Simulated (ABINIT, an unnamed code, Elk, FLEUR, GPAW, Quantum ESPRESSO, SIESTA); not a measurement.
One structure in several programs: K2S (Fm-3m, 3 atoms in the cell)

Self-consistent single point.

```yaml
crystal:
  lattice:
    - [0.00000, 3.73649, 3.73649]
    - [3.73649, 0.00000, 3.73649]
    - [3.73649, 3.73649, 0.00000]
  atoms:
    - { symbol: K, position: [0.25000, 0.25000, 0.25000] }
    - { symbol: K, position: [0.75000, 0.75000, 0.75000] }
    - { symbol: S, position: [0.00000, 0.00000, 0.00000] }
```

Shared settings, as the unnamed code writes them: kpoints.mp_grid.grid = 4 4 4; scf.occupations.method = fermi_dirac; scf.occupations.width = 0.05 eV. Potentials and cutoffs stand in the table.

```csv
code,model,pressure (GPa),gap on the mesh (eV),cutoff
ABINIT,"PBE, PAW (JTH v2.0 PBE PAW)",-0.03,2.310,21 Ha
GPAW,"PBE, GPAW PAW datasets PBE (gpaw-data 1.0.1)",-0.11,2.314,600 eV
SIESTA,"GGA PBE, numerical atomic orbitals TZP, PseudoDojo PBE standard norm-conserving potentials (rewritten from UPF to PSML)",-0.19,2.030,grid 400 Ry
Quantum ESPRESSO,"PBE, GBRV 1.5 ultrasoft (PBE) pseudopotentials",-0.85,2.310,40 Ry
FLEUR,"PBE, all-electron FLAPW (FLEUR), scalar-relativistic valence",–,2.331,Kmax 3.8 1/bohr
Elk,"PBE, all-electron FP-LAPW, Elk's shipped species files, APW+lo basis with extra local orbitals",–,2.317,rgkmax 8
unnamed code,"PBE, default PAW files",-0.08,2.312,420 eV
```

A dash marks a value that a program does not give, or that is left out as unsure.

Gaps are read on the mesh.

The spread over the programs that give each value: pressure within 0.82 GPa; gap on the mesh within 0.301 eV.

SIESTA uses small atom-centred bases, whose incompleteness enters pressures, forces and empty levels differently from a plane-wave cutoff. FLEUR and Elk treat all electrons, but the usual bases taken here (sphere radii, linearisation, local orbitals, empty states) were not tested for convergence, so the values are no reference for the others. The unnamed code's pressure is given at a fixed set of plane waves, as the other plane-wave codes print theirs. Such pressures hold a Pulay part that depends on the cutoff. Most of the spread in pressure comes from Quantum ESPRESSO at 40 Ry, so it can't be read as a difference between the potentials alone. In the gap, SIESTA (by 0.282) lies more than 0.12 eV from the median of the plane-wave programs.

On the base mesh (6 6 6) the same programs gave: the unnamed code pressure -0.07 GPa, gap on the mesh 2.312 eV; Quantum ESPRESSO pressure -0.84 GPa, gap on the mesh 2.310 eV; ABINIT pressure -0.03 GPa, gap on the mesh 2.310 eV; GPAW pressure -0.10 GPa, gap on the mesh 2.313 eV; Elk gap on the mesh 2.317 eV; FLEUR gap on the mesh 2.331 eV; SIESTA pressure -0.20 GPa, gap on the mesh 2.020 eV.

The starting cell has typed, rounded lattice constants, without a prior relaxation at this level. Its lattice was rescaled by a random factor within 2.5 % of one.

Left out of this page: CP2K (on another mesh).

Keys are those of the unnamed code.
